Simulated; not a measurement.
Cell and atoms of liquid or glassy (it is in mid-quench) silicon oxide (Si24O47): The frame is taken from the quench, at a set temperature of 2320 K (mean kinetic temperature of the ramp that ends there 2305 K), run with the CHGNet potential and a short-range wall. O atoms were pushed apart under 1.9 Å during the dynamics, to hinder bonds among them. The volume is set by the preparation, not predicted. It is a model cell: composition and starting density were chosen by hand, and all elements were melted together. Formal charges leave 2 electrons over. The stretch lasted under a few ps.

```
CELL_PARAMETERS angstrom
     10.17625     0.00000     0.00000
      0.00000    10.17625     0.00000
      0.00000     0.00000    10.17625
ATOMIC_POSITIONS crystal
  Si 0.31726 0.42791 0.88846
  Si 0.33567 0.60117 0.44316
  Si 0.90127 0.61661 0.27120
  Si 0.22802 0.67317 0.71415
  Si 0.97901 0.96999 0.55925
  Si 0.40455 0.16726 0.57502
  Si 0.53703 0.46398 0.08474
  Si 0.74148 0.34265 0.31112
  Si 0.52897 0.92201 0.13802
  Si 0.15565 0.13213 0.39770
  Si 0.37820 0.87541 0.38887
  Si 0.56009 0.35286 0.81389
  Si 0.03900 0.38249 0.98512
  Si 0.61748 0.05635 0.89272
  Si 0.83536 0.75643 0.55904
  Si 0.55921 0.41893 0.54339
  Si 0.38864 0.93321 0.71596
  Si 0.14807 0.59225 0.18745
  Si 0.09017 0.09235 0.12455
  Si 0.94482 0.63440 0.80230
  Si 0.85198 0.90089 0.79981
  Si 0.24084 0.85169 0.10399
  Si 0.89093 0.11579 0.32783
  Si 0.71298 0.69934 0.17783
  O  0.19305 0.14994 0.24459
  O  0.05243 0.65355 0.28751
  O  0.24565 0.86629 0.27593
  O  0.39614 0.45601 0.49429
  O  0.22390 0.60524 0.56980
  O  0.08193 0.67152 0.76274
  O  0.59155 0.62784 0.09893
  O  0.96706 0.81192 0.49257
  O  0.60990 0.38703 0.23327
  O  0.07701 0.44914 0.13321
  O  0.37203 0.41385 0.05938
  O  0.96087 0.04992 0.19226
  O  0.61271 0.41750 0.94494
  O  0.11883 0.99699 0.50416
  O  0.40928 0.32834 0.77531
  O  0.94817 0.50354 0.90143
  O  0.56122 0.03854 0.02778
  O  0.29539 0.81839 0.67363
  O  0.85878 0.04499 0.46013
  O  0.75884 0.99401 0.90136
  O  0.51431 0.25431 0.50780
  O  0.32425 0.56819 0.81587
  O  0.87631 0.43556 0.29879
  O  0.48004 0.96124 0.28934
  O  0.76339 0.87694 0.64957
  O  0.97734 0.98969 0.72142
  O  0.43371 0.73128 0.41120
  O  0.77597 0.19305 0.26744
  O  0.12389 0.94807 0.05684
  O  0.89141 0.75540 0.88568
  O  0.20418 0.69581 0.05803
  O  0.03908 0.21323 0.03129
  O  0.17352 0.36531 0.88232
  O  0.62402 0.20993 0.83576
  O  0.68762 0.41441 0.45063
  O  0.49987 0.94063 0.82383
  O  0.34759 0.11146 0.72440
  O  0.26993 0.58152 0.29436
  O  0.61713 0.45460 0.69711
  O  0.01821 0.20462 0.40592
  O  0.68002 0.85021 0.17419
  O  0.28898 0.17717 0.47405
  O  0.86504 0.68551 0.12616
  O  0.77670 0.67756 0.34543
  O  0.42577 0.97338 0.53919
  O  0.84483 0.63517 0.67115
  O  0.37910 0.89384 0.05680
```

Calculation: PBE, scalar-relativistic without spin-orbit coupling (plane waves to 420 eV, PAW). Sampling: the zone centre alone; Fermi-Dirac width 0.1 eV; no spin polarisation.

What static pressure (without the ions' kinetic part) does the frame have on this sampling and cutoff?

-1.32 GPa

Give the DFT forces beside those of the CHGNet potential, and the mean absolute difference of the components.


```json
[
 {"atom": "Si1", "Fx": "0.40", "Fy": "-1.50", "Fz": "0.04", "Fx CHGNet": "0.54", "Fy CHGNet": "-1.87", "Fz CHGNet": "0.05"},
 {"atom": "Si2", "Fx": "-1.75", "Fy": "-1.83", "Fz": "-0.24", "Fx CHGNet": "-1.66", "Fy CHGNet": "-1.89", "Fz CHGNet": "-0.30"},
 {"atom": "Si3", "Fx": "0.31", "Fy": "-4.44", "Fz": "-0.16", "Fx CHGNet": "0.90", "Fy CHGNet": "-4.36", "Fz CHGNet": "-0.33"},
 {"atom": "Si4", "Fx": "2.60", "Fy": "-2.22", "Fz": "-0.35", "Fx CHGNet": "3.02", "Fy CHGNet": "-1.98", "Fz CHGNet": "-0.38"},
 {"atom": "Si5", "Fx": "-2.52", "Fy": "-0.65", "Fz": "-1.44", "Fx CHGNet": "-2.45", "Fy CHGNet": "-0.53", "Fz CHGNet": "-1.79"},
 {"atom": "Si6", "Fx": "-1.60", "Fy": "-3.50", "Fz": "1.38", "Fx CHGNet": "-1.73", "Fy CHGNet": "-3.30", "Fz CHGNet": "1.30"},
 {"atom": "Si7", "Fx": "1.42", "Fy": "-1.08", "Fz": "1.46", "Fx CHGNet": "1.30", "Fy CHGNet": "-1.28", "Fz CHGNet": "1.56"},
 {"atom": "Si8", "Fx": "-0.13", "Fy": "4.18", "Fz": "0.50", "Fx CHGNet": "-0.13", "Fy CHGNet": "3.91", "Fz CHGNet": "0.43"},
 {"atom": "Si9", "Fx": "-0.68", "Fy": "1.41", "Fz": "0.16", "Fx CHGNet": "-0.69", "Fy CHGNet": "1.64", "Fz CHGNet": "0.08"},
 {"atom": "Si10", "Fx": "1.21", "Fy": "-0.74", "Fz": "2.38", "Fx CHGNet": "1.20", "Fy CHGNet": "-0.39", "Fz CHGNet": "2.52"},
 {"atom": "Si11", "Fx": "-0.03", "Fy": "3.82", "Fz": "-2.13", "Fx CHGNet": "0.33", "Fy CHGNet": "3.62", "Fz CHGNet": "-2.40"},
 {"atom": "Si12", "Fx": "1.80", "Fy": "-0.04", "Fz": "-1.67", "Fx CHGNet": "1.26", "Fy CHGNet": "-0.15", "Fz CHGNet": "-1.74"},
 {"atom": "Si13", "Fx": "2.07", "Fy": "-0.46", "Fz": "-0.02", "Fx CHGNet": "2.28", "Fy CHGNet": "-0.66", "Fz CHGNet": "0.07"},
 {"atom": "Si14", "Fx": "-1.37", "Fy": "0.85", "Fz": "-4.72", "Fx CHGNet": "-1.71", "Fy CHGNet": "1.09", "Fz CHGNet": "-4.05"},
 {"atom": "Si15", "Fx": "-2.74", "Fy": "-1.89", "Fz": "0.75", "Fx CHGNet": "-1.52", "Fy CHGNet": "-0.92", "Fz CHGNet": "1.50"},
 {"atom": "Si16", "Fx": "-1.16", "Fy": "-2.31", "Fz": "-0.74", "Fx CHGNet": "-1.58", "Fy CHGNet": "-2.15", "Fz CHGNet": "-0.72"},
 {"atom": "Si17", "Fx": "1.07", "Fy": "6.16", "Fz": "-2.53", "Fx CHGNet": "1.09", "Fy CHGNet": "5.51", "Fz CHGNet": "-2.62"},
 {"atom": "Si18", "Fx": "3.90", "Fy": "-1.59", "Fz": "-2.97", "Fx CHGNet": "3.70", "Fy CHGNet": "-1.49", "Fz CHGNet": "-3.05"},
 {"atom": "Si19", "Fx": "1.61", "Fy": "1.73", "Fz": "-0.57", "Fx CHGNet": "1.70", "Fy CHGNet": "1.69", "Fz CHGNet": "-0.55"},
 {"atom": "Si20", "Fx": "-4.98", "Fy": "-3.20", "Fz": "1.08", "Fx CHGNet": "-4.61", "Fy CHGNet": "-2.91", "Fz CHGNet": "1.43"},
 {"atom": "Si21", "Fx": "-0.64", "Fy": "0.00", "Fz": "-0.36", "Fx CHGNet": "-0.42", "Fy CHGNet": "-0.15", "Fz CHGNet": "-0.11"},
 {"atom": "Si22", "Fx": "-1.92", "Fy": "-1.87", "Fz": "3.17", "Fx CHGNet": "-1.90", "Fy CHGNet": "-1.78", "Fz CHGNet": "2.77"},
 {"atom": "Si23", "Fx": "5.42", "Fy": "-0.42", "Fz": "-0.27", "Fx CHGNet": "5.65", "Fy CHGNet": "-0.35", "Fz CHGNet": "-0.51"},
 {"atom": "Si24", "Fx": "-0.09", "Fy": "0.00", "Fz": "0.20", "Fx CHGNet": "0.40", "Fy CHGNet": "0.39", "Fz CHGNet": "-0.03"},
 {"atom": "O25", "Fx": "0.06", "Fy": "-1.58", "Fz": "-2.43", "Fx CHGNet": "0.05", "Fy CHGNet": "-1.84", "Fz CHGNet": "-2.45"},
 {"atom": "O26", "Fx": "-2.89", "Fy": "1.43", "Fz": "2.33", "Fx CHGNet": "-3.08", "Fy CHGNet": "1.46", "Fz CHGNet": "2.35"},
 {"atom": "O27", "Fx": "0.96", "Fy": "-0.26", "Fz": "0.75", "Fx CHGNet": "0.91", "Fy CHGNet": "-0.22", "Fz CHGNet": "1.06"},
 {"atom": "O28", "Fx": "3.36", "Fy": "2.30", "Fz": "-0.05", "Fx CHGNet": "3.49", "Fy CHGNet": "2.44", "Fz CHGNet": "-0.06"},
 {"atom": "O29", "Fx": "1.00", "Fy": "0.90", "Fz": "-1.64", "Fx CHGNet": "0.97", "Fy CHGNet": "1.02", "Fz CHGNet": "-1.85"},
 {"atom": "O30", "Fx": "4.66", "Fy": "1.56", "Fz": "-1.03", "Fx CHGNet": "4.37", "Fy CHGNet": "1.47", "Fz CHGNet": "-0.97"},
 {"atom": "O31", "Fx": "-1.08", "Fy": "-2.33", "Fz": "0.44", "Fx CHGNet": "-0.73", "Fy CHGNet": "-2.31", "Fz CHGNet": "0.73"},
 {"atom": "O32", "Fx": "0.31", "Fy": "1.07", "Fz": "1.56", "Fx CHGNet": "-0.42", "Fy CHGNet": "0.45", "Fz CHGNet": "1.41"},
 {"atom": "O33", "Fx": "-2.51", "Fy": "1.46", "Fz": "-4.80", "Fx CHGNet": "-2.44", "Fy CHGNet": "1.41", "Fz CHGNet": "-4.90"},
 {"atom": "O34", "Fx": "1.11", "Fy": "1.66", "Fz": "-1.15", "Fx CHGNet": "1.16", "Fy CHGNet": "1.68", "Fz CHGNet": "-1.28"},
 {"atom": "O35", "Fx": "2.16", "Fy": "1.69", "Fz": "-2.09", "Fx CHGNet": "2.22", "Fy CHGNet": "1.74", "Fz CHGNet": "-2.51"},
 {"atom": "O36", "Fx": "-3.97", "Fy": "-0.94", "Fz": "4.11", "Fx CHGNet": "-4.09", "Fy CHGNet": "-0.88", "Fz CHGNet": "4.49"},
 {"atom": "O37", "Fx": "-0.67", "Fy": "1.92", "Fz": "3.25", "Fx CHGNet": "-0.83", "Fy CHGNet": "2.17", "Fz CHGNet": "3.46"},
 {"atom": "O38", "Fx": "3.02", "Fy": "2.19", "Fz": "-2.26", "Fx CHGNet": "2.97", "Fy CHGNet": "2.00", "Fz CHGNet": "-2.26"},
 {"atom": "O39", "Fx": "-1.79", "Fy": "2.24", "Fz": "2.54", "Fx CHGNet": "-1.61", "Fy CHGNet": "2.63", "Fz CHGNet": "2.69"},
 {"atom": "O40", "Fx": "0.46", "Fy": "-1.89", "Fz": "0.48", "Fx CHGNet": "0.43", "Fy CHGNet": "-1.77", "Fz CHGNet": "0.24"},
 {"atom": "O41", "Fx": "-1.27", "Fy": "0.14", "Fz": "6.55", "Fx CHGNet": "-1.04", "Fy CHGNet": "0.21", "Fz CHGNet": "6.36"},
 {"atom": "O42", "Fx": "-1.54", "Fy": "-2.37", "Fz": "1.86", "Fx CHGNet": "-1.78", "Fy CHGNet": "-2.14", "Fz CHGNet": "1.95"},
 {"atom": "O43", "Fx": "-0.29", "Fy": "-2.67", "Fz": "2.75", "Fx CHGNet": "-0.26", "Fy CHGNet": "-2.90", "Fz CHGNet": "2.97"},
 {"atom": "O44", "Fx": "3.21", "Fy": "-1.86", "Fz": "-1.95", "Fx CHGNet": "3.46", "Fy CHGNet": "-1.99", "Fz CHGNet": "-2.41"},
 {"atom": "O45", "Fx": "1.80", "Fy": "0.62", "Fz": "2.19", "Fx CHGNet": "1.97", "Fy CHGNet": "0.23", "Fz CHGNet": "2.57"},
 {"atom": "O46", "Fx": "-0.93", "Fy": "2.79", "Fz": "-1.07", "Fx CHGNet": "-0.99", "Fy CHGNet": "2.98", "Fz CHGNet": "-1.03"},
 {"atom": "O47", "Fx": "-0.07", "Fy": "2.08", "Fz": "-1.26", "Fx CHGNet": "0.06", "Fy CHGNet": "2.51", "Fz CHGNet": "-1.23"},
 {"atom": "O48", "Fx": "0.31", "Fy": "-0.65", "Fz": "-0.47", "Fx CHGNet": "0.13", "Fy CHGNet": "-0.61", "Fz CHGNet": "-0.06"},
 {"atom": "O49", "Fx": "1.21", "Fy": "-0.31", "Fz": "1.83", "Fx CHGNet": "1.10", "Fy CHGNet": "-0.95", "Fz CHGNet": "1.49"},
 {"atom": "O50", "Fx": "-1.23", "Fy": "-1.24", "Fz": "0.72", "Fx CHGNet": "-1.57", "Fy CHGNet": "-1.39", "Fz CHGNet": "0.86"},
 {"atom": "O51", "Fx": "-0.09", "Fy": "-2.39", "Fz": "1.64", "Fx CHGNet": "-0.32", "Fy CHGNet": "-2.14", "Fz CHGNet": "1.92"},
 {"atom": "O52", "Fx": "-2.81", "Fy": "2.06", "Fz": "-0.19", "Fx CHGNet": "-2.95", "Fy CHGNet": "2.09", "Fz CHGNet": "-0.05"},
 {"atom": "O53", "Fx": "0.82", "Fy": "1.01", "Fz": "-0.76", "Fx CHGNet": "0.89", "Fy CHGNet": "0.97", "Fz CHGNet": "-0.60"},
 {"atom": "O54", "Fx": "-1.50", "Fy": "4.74", "Fz": "-0.56", "Fx CHGNet": "-1.55", "Fy CHGNet": "4.89", "Fz CHGNet": "-0.98"},
 {"atom": "O55", "Fx": "-0.90", "Fy": "-0.51", "Fz": "2.46", "Fx CHGNet": "-1.04", "Fy CHGNet": "-0.61", "Fz CHGNet": "2.57"},
 {"atom": "O56", "Fx": "-0.17", "Fy": "2.32", "Fz": "-1.36", "Fx CHGNet": "-0.23", "Fy CHGNet": "2.61", "Fz CHGNet": "-1.44"},
 {"atom": "O57", "Fx": "-1.59", "Fy": "0.41", "Fz": "1.17", "Fx CHGNet": "-1.62", "Fy CHGNet": "0.43", "Fz CHGNet": "1.25"},
 {"atom": "O58", "Fx": "0.51", "Fy": "-3.24", "Fz": "-0.36", "Fx CHGNet": "0.54", "Fy CHGNet": "-3.69", "Fz CHGNet": "-0.48"},
 {"atom": "O59", "Fx": "0.40", "Fy": "-0.28", "Fz": "0.75", "Fx CHGNet": "0.52", "Fy CHGNet": "-0.39", "Fz CHGNet": "0.95"},
 {"atom": "O60", "Fx": "2.21", "Fy": "-0.05", "Fz": "-0.29", "Fx CHGNet": "2.30", "Fy CHGNet": "0.14", "Fz CHGNet": "-0.43"},
 {"atom": "O61", "Fx": "0.86", "Fy": "-2.23", "Fz": "-1.73", "Fx CHGNet": "0.98", "Fy CHGNet": "-2.27", "Fz CHGNet": "-2.15"},
 {"atom": "O62", "Fx": "1.05", "Fy": "-0.95", "Fz": "0.50", "Fx CHGNet": "1.00", "Fy CHGNet": "-1.01", "Fz CHGNet": "0.63"},
 {"atom": "O63", "Fx": "-1.32", "Fy": "-1.33", "Fz": "-1.59", "Fx CHGNet": "-1.36", "Fy CHGNet": "-1.41", "Fz CHGNet": "-1.78"},
 {"atom": "O64", "Fx": "-1.95", "Fy": "1.01", "Fz": "-1.03", "Fx CHGNet": "-2.01", "Fy CHGNet": "1.12", "Fz CHGNet": "-1.11"},
 {"atom": "O65", "Fx": "-3.19", "Fy": "2.63", "Fz": "-1.16", "Fx CHGNet": "-3.50", "Fy CHGNet": "2.43", "Fz CHGNet": "-1.11"},
 {"atom": "O66", "Fx": "-2.39", "Fy": "0.97", "Fz": "-1.51", "Fx CHGNet": "-2.87", "Fy CHGNet": "0.92", "Fz CHGNet": "-1.82"},
 {"atom": "O67", "Fx": "-0.32", "Fy": "-1.62", "Fz": "0.02", "Fx CHGNet": "-0.76", "Fy CHGNet": "-1.99", "Fz CHGNet": "0.53"},
 {"atom": "O68", "Fx": "-2.14", "Fy": "0.50", "Fz": "0.21", "Fx CHGNet": "-2.24", "Fy CHGNet": "0.55", "Fz CHGNet": "0.28"},
 {"atom": "O69", "Fx": "-0.21", "Fy": "-0.62", "Fz": "0.06", "Fx CHGNet": "-0.20", "Fy CHGNet": "-0.94", "Fz CHGNet": "0.04"},
 {"atom": "O70", "Fx": "1.14", "Fy": "-0.48", "Fz": "-0.30", "Fx CHGNet": "0.89", "Fy CHGNet": "-0.20", "Fz CHGNet": "-1.09"},
 {"atom": "O71", "Fx": "4.01", "Fy": "-0.33", "Fz": "-0.09", "Fx CHGNet": "4.09", "Fy CHGNet": "-0.58", "Fz CHGNet": "0.14"}
]
```
(forces in eV/Å)
Mean absolute difference 0.196 eV/Å against an r.m.s. DFT component of 1.98 eV/Å.
